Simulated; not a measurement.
**Defect calculation: Pd vacancy + Pd vacancy in fcc Pd**

These are PBE, PAW (plane waves to 420 eV) values and carry that method's errors. Details: 32-site cell; 6×6×6 shifted k-points; start: the Pd site; Pd 2.79 Å away; not converged in cell size; the relaxation kept the symmetry of the starting site; relaxed from one start, so a lower configuration may exist.

Neighbours after relaxation, in Å: of the emptied site: Pd 2.72, Pd 2.72, Pd 2.72, Pd 2.72, Pd 2.74, Pd 2.74, Pd 2.74, Pd 2.74 (the shell may go on); of the emptied site: Pd 2.72, Pd 2.72, Pd 2.72, Pd 2.72, Pd 2.74, Pd 2.74, Pd 2.74, Pd 2.74 (the shell may go on).

Formation energies E_f are those of the neutral cell. Chemical conditions: host crystal and elements as references (Δμ(Pd) = 0.00 eV; only phases computed here count, gases as isolated molecules at 0 K). Reference phases: Pd: fcc Pd.

The name describes the start; the neighbours show where the atoms ended.

```
charge         moment (μB)  point group  largest move off a lattice site (Å)  E_f, host crystal and elements as references (eV)
------  ------------------  -----------  -----------------------------------  -------------------------------------------------
0       not spin-polarised          D2h                                 0.08                                               2.45
```

Point groups are those of the whole cell at tolerances of 0.03 and 0.1 Å ("near" where only the looser one holds); none is given for unsettled states.

All states together cost about 30 core-minutes (a rough figure).
